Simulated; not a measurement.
Consider a 20-atom supercell of KTaO$_{3}$ in the cubic perovskite structure (space group Pm-3m, No. 221) at its relaxed geometry.

```yaml
crystal:
  lattice:
    - [3.98419, -3.98419, -3.98419]
    - [-3.98419, 3.98419, -3.98419]
    - [3.98419, 3.98419, 3.98419]
  atoms:
    - { symbol: K, position: [0.50000, 0.50000, 0.00000] }
    - { symbol: K, position: [0.00000, 0.00000, 0.00000] }
    - { symbol: K, position: [0.00000, 0.50000, 0.50000] }
    - { symbol: K, position: [0.50000, 0.00000, 0.50000] }
    - { symbol: Ta, position: [0.50000, 0.50000, 0.50000] }
    - { symbol: Ta, position: [0.00000, 0.00000, 0.50000] }
    - { symbol: Ta, position: [0.00000, 0.50000, 0.00000] }
    - { symbol: Ta, position: [0.50000, 0.00000, 0.00000] }
    - { symbol: O, position: [0.25000, 0.50000, 0.25000] }
    - { symbol: O, position: [0.75000, 0.00000, 0.25000] }
    - { symbol: O, position: [0.75000, 0.50000, 0.75000] }
    - { symbol: O, position: [0.25000, 0.00000, 0.75000] }
    - { symbol: O, position: [0.75000, 0.75000, 0.50000] }
    - { symbol: O, position: [0.25000, 0.25000, 0.50000] }
    - { symbol: O, position: [0.25000, 0.75000, 0.00000] }
    - { symbol: O, position: [0.75000, 0.25000, 0.00000] }
    - { symbol: O, position: [0.50000, 0.25000, 0.25000] }
    - { symbol: O, position: [0.00000, 0.75000, 0.25000] }
    - { symbol: O, position: [0.00000, 0.25000, 0.75000] }
    - { symbol: O, position: [0.50000, 0.75000, 0.75000] }
```

All numbers come from DFT with PBEsol, PAW potentials and a 420 eV plane-wave cutoff, no SOC, earlier PAW set.

Modification: one Li atom is added in an open site, starting 1.73 Å from the nearest host atom, atoms relaxed at fixed cell, starting from a slightly rattled geometry.

Question: What does the calculation give for the final site of the added atom after the change?

Answer: The final site of the added atom is 4 O at 1.92 Å (square planar).

Question: Predict the new total moment of the cell.

Answer: The total moment of the cell is 0.0 μB.

Other magnetic orders, which the real material may have, were not ruled out. The cell is small, so the values are those of an ordered compound at a high defect concentration; dilute-limit values will differ. A case with no gap was solved on a k-mesh chosen for an insulator, which is coarse for it. Seeded moments were not kept for Li interstitial (started 1.73 Å from the nearest host atom). No Hubbard U is applied, and correlation can decide whether such a compound is a metal. The defect cell is spin-polarised and ends with 0.0 μB.
